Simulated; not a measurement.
How far to go with the k-point mesh at a smearing width of 0.02 eV: Y (P-3m1, 2 atoms in the cell)

```yaml
crystal:
  lattice:
    - [1.81953, -3.15151, 0.00000]
    - [1.81953, 3.15151, 0.00000]
    - [0.00000, 0.00000, 5.71281]
  atoms:
    - { symbol: Y, position: [0.33333, 0.66667, 0.25875] }
    - { symbol: Y, position: [0.66667, 0.33333, 0.75000] }
```

Computed with PBE (plane waves, PAW).

Base settings: basis.ecutwfc = 30.9 Ry; kpoints.mp_grid.grid = 10 10 6; hamiltonian.xc = pbe; hamiltonian.pseudopotentials = {kind: paw} (the program's default PAW files); scf.occupations.method = gaussian; scf.occupations.width = 0.0073 Ry.

In this ladder: scf.occupations.width = 0.0015 Ry.

Only quantities that move along the ladder and can be compared are tabulated.

The count of work is k-points × plane waves × bands × iterations; it is no time. 

The starting cell has typed, rounded lattice constants, without a prior relaxation at this level. Its lattice was rescaled by up to half a per cent. One atom was moved a little off its site on purpose. The program's pressure includes its estimate of the finite-basis (Pulay) stress.

Steps (kpoints.mp_grid.grid): 4 4 2; 5 5 3; 7 7 4; 8 8 5; 9 9 5; 11 11 7; 14 14 8; 17 17 9; 20 20 11; 25 25 14.

**Question.** What is the coarsest kpoints.mp_grid.grid that holds the pressure within 0.2 GPa of the last step, with all finer ones?

**Answer.** 5 5 3, at 0.014 of the last step's count of work; the step before is off by 0.86 GPa.

**Question.** What is the coarsest kpoints.mp_grid.grid that holds the forces within 0.02 eV/Å of the last step, with all finer ones?

**Answer.** 9 9 5, at 0.060 of the last step's count of work; the step before is off by 0.032 eV/Å.

**Question.** What is the coarsest kpoints.mp_grid.grid that holds the free energy within 2 meV/atom of the last step, with all finer ones?

**Answer.** 9 9 5, at 0.060 of the last step's count of work; the step before is off by 7.0 meV/atom.

| kpoints.mp_grid.grid | free energy less the last step's (meV/atom) | pressure (GPa) | largest difference of a force vector from the last step's (eV/Å) | count of work / last |
|---|---|---|---|---|
| 4 4 2 | 28.42 | 1.01 | 0.079 | 0.011 |
| 5 5 3 | 24.71 | 0.18 | 0.014 | 0.014 |
| 7 7 4 | -5.06 | 0.30 | 0.007 | 0.034 |
| 8 8 5 | 7.04 | 0.21 | 0.032 | 0.048 |
| 9 9 5 | 0.46 | 0.13 | 0.005 | 0.060 |
| 11 11 7 | 1.78 | 0.23 | 0.009 | 0.11 |
| 14 14 8 | -1.42 | 0.15 | 0.001 | 0.20 |
| 17 17 9 | 0.50 | 0.19 | 0.002 | 0.31 |
| 20 20 11 | -0.23 | 0.15 | 0.001 | 0.52 |
| 25 25 14 | 0.00 | 0.14 | 0.000 | 1.0 |

Keys are those of the program.
